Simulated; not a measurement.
By hand: formation energy of the neutral V_Ca + V_O in CaO (rock salt, Fm-3m)

This concerns the formation energy of the neutral V_Ca + V_O in CaO (rock salt, Fm-3m). Reaction: 31 CaO (rock salt) → cell A.

A: a supercell of 64 sites of CaO (rock salt, Fm-3m) with one empty O site amid 5 Ca and the empty Ca site; one empty Ca site amid 5 O and the empty O site; the closest two of these centres are 2.4 Å apart; spin state with PBE: run without spin.

Method: PAW, neutral cells at 0 K with nuclei at rest, on structures from PBE. The program runs with its PAW set soft_1. Other levels take these structures. The lattices are those relaxed with PBE, so at other levels the solids can be strained. Larger cells are relaxed from a start prepared with the learned potential CHGNet, on a coarser mesh till forces fall under 0.03 eV/Å, which some starts already meet. A dispersion term (D3(BJ), or D4 for r2SCAN) was computed beside these levels and is taken off wherever the name lacks it. Mesh and cell size may move defect energies by 0.1 eV or more. Cell A has symmetry P4mm within 0.02 Å and got no random move, so less symmetric positions, which may lie lower, weren't tried.

Total energies of the cells in eV, at zero smearing width. They compare only within one column; the weights balance every element.

```tsv
cell	atoms	weight	r2SCAN
A: CaO:V_Ca + V_O	62	+1	-74212.85441
CaO (rock salt)	64	−31/32	-76610.84704
```

r2SCAN: (-74212.85441) − 31/32 × (-76610.84704) = 3.904 eV.
